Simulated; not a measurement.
InGaP₂ (R3m, No. 160, 4 atoms in the cell; start mp-1223642), treated with HSE06 form with 10 % exact exchange (plane waves, PAW).

Numerical settings: plane-wave cutoff 460 eV, 8×8×8 k mesh, Fermi–Dirac smearing 0.01 eV, scalar-relativistic PAW data made under PBE.

Cell (relaxed with PBEsol):

Space group R3m, hexagonal axes (No. 160); a = b = 3.999 Å, c = 19.684 Å, α = β = 90.00°, γ = 120.00°

```tsv
atom	site	symmetry	x	y	z
In	3a	3m	0.0000	0.0000	0.5007
Ga	3a	3m	0.0000	0.0000	0.0001
P	3a	3m	0.0000	0.0000	0.1194
P	3a	3m	0.0000	0.0000	0.6299
```
(The calculation used a cell of 4 atoms; values per cell refer to that cell.)

Problem. Predict the band gap.

Solution. 
band gap: 1.04 eV (on the SCF k mesh)

Note: cell and atoms aren't relaxed at this level (pressure 2.1 GPa).

Spin–orbit coupling is not included.

Computing time: around 8 core-minutes (rough).

A start named mp-… is a Materials Project structure, which need not be a measured phase.
